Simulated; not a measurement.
Model: Si(100) 2x1 dimer surface, one row of 4 dimers, 5 layers, bottom layer H-capped and fixed, every top atom capped by H; cell 7.7 x 15.3 Å; two neighbouring H replaced by OH; about 5 Å thick over the host's atoms, 24 atoms held; the lower dihydride is canted and the layers over it are shifted sideways by a few tenths of an Å, alike in all states. Calculation: PBE-D3(BJ) (plane waves to 420 eV, PAW). Sampling: 2x1x1 k points. The slab states were run without spin polarisation. No spin-orbit coupling. Slab thickness, cell and mesh are as stated and are not converged limits. All energies are electronic energies at 0 K, without vibrations. Each state was relaxed from one prepared geometry.

One H2O a cell is brought to the surface left by an earlier step (HfCl4 exchanges a ligand with a surface O-H group and HCl forms), after HCl has left. Relaxed result near the molecule:

```
atom    x (Å)   y (Å)   z (Å)
------  -----  ------  ------
H(30)   8.920   4.316   9.018
H(31)   4.572   4.400   9.005
H(60)   8.818  12.097   8.989
O(62)   4.955   8.406   9.070
O(64)   8.472   8.528   9.153
H(65)   8.604   9.444   9.491
Hf(a0)  6.407   8.207  10.329
Cl(a2)  6.888   5.939   9.683
Cl(a3)  5.105   7.839  12.278
Cl(a4)  6.936  10.550  10.656
O(b0)   8.176   7.772  11.869
H(b1)   7.800   7.591  12.749
H(b2)   8.658   6.968  11.606
```

Problem. What is the adsorption energy against the free H2O and the slab before, and how much of it is dispersion?

Solution. -0.80 eV (negative: bound); the D3 term gives -0.06 eV of it. Bonds to the surface: Hf(a0)-O(b0) 2.38 Å.
